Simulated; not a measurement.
# HgSe: response to strain

Start from HgSe in the zinc blende structure (space group F-43m, No. 216).

```yaml
crystal:
  lattice:
    - [0.00000, 3.12999, 3.12999]
    - [3.12999, 0.00000, 3.12999]
    - [3.12999, 3.12999, 0.00000]
  atoms:
    - { symbol: Hg, position: [0.00000, 0.00000, 0.00000] }
    - { symbol: Se, position: [0.75000, 0.75000, 0.75000] }
```

Cartesian axes are those of the cell as printed.

Strains are applied to the cell and any free atomic positions relax.

All numbers come from PBE, spin-orbit coupling left out.

Candidates:
(a) uniaxial strain ε_zz = +2.00 %
(b) uniaxial strain ε_zz = +3.00 %
(c) uniaxial strain ε_zz = −1.50 %
(d) uniaxial strain ε_zz = +2.50 %

Notes on the quantities. energy relative to the base: free energy F.

Problem. Order them by energy relative to the base, highest first.

Solution. (b) uniaxial strain ε_zz = +3.00 % (+4.4 meV/atom), (d) uniaxial strain ε_zz = +2.50 % (+3.1 meV/atom), (a) uniaxial strain ε_zz = +2.00 % (+2.0 meV/atom), (c) uniaxial strain ε_zz = −1.50 % (+1.1 meV/atom)

Stability against distortions was not tested. The final runs are not spin-polarised.
